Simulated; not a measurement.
## Response to strain in GeO2

The reference is GeO₂ in the rutile structure (space group P4_2/mnm, No. 136).

```
CELL_PARAMETERS angstrom
      4.41054     0.00000     0.00000
      0.00000     4.41054     0.00000
      0.00000     0.00000     2.87016
ATOMIC_POSITIONS crystal
  Ge 0.00000 0.00000 0.00000
  Ge 0.50000 0.50000 0.50000
  O  0.30600 0.30600 0.00000
  O  0.80600 0.19400 0.50000
  O  0.19400 0.80600 0.50000
  O  0.69400 0.69400 0.00000
```

Cartesian axes are those of the cell as printed.

Strains are applied to the cell and any free atomic positions relax; under biaxial strain the out-of-plane vector relaxes too.

Method: r2SCAN/PAW, scalar-relativistic without spin-orbit coupling.

Notes on the quantities. pressure: mean of the normal stresses, compression positive.

```json
[
 {"change": "base", "band gap": "2.51 eV", "pressure": "0.00 GPa", "shortest interatomic distance": "1.877 Å"},
 {"change": "biaxial strain −2.06 %, plane normal [001], relaxed out of plane", "band gap": "2.76 eV", "pressure": "6.23 GPa", "shortest interatomic distance": "1.862 Å"},
 {"change": "biaxial strain +0.30 %, plane normal [001], relaxed out of plane", "band gap": "?", "pressure": "-0.79 GPa", "shortest interatomic distance": "1.877 Å"},
 {"change": "biaxial strain +4.66 %, plane normal [001], relaxed out of plane", "band gap": "2.20 eV", "pressure": "-8.94 GPa", "shortest interatomic distance": "1.867 Å"},
 {"change": "isotropic strain −0.13 %", "band gap": "2.57 eV", "pressure": "1.02 GPa", "shortest interatomic distance": "1.875 Å"},
 {"change": "isotropic strain +1.27 %", "band gap": "2.01 eV", "pressure": "-8.92 GPa", "shortest interatomic distance": "1.896 Å"},
 {"change": "tensor shear ε_xz = −2.05 %", "band gap": "2.50 eV", "pressure": "?", "shortest interatomic distance": "?"}
]
```

What belongs in the blanks?


- biaxial strain +0.30 %, plane normal [001], relaxed out of plane, band gap: 2.48 eV
- tensor shear ε_xz = −2.05 %, pressure: 0.32 GPa
- tensor shear ε_xz = −2.05 %, shortest interatomic distance: 1.857 Å

Stability against distortions was not tested.
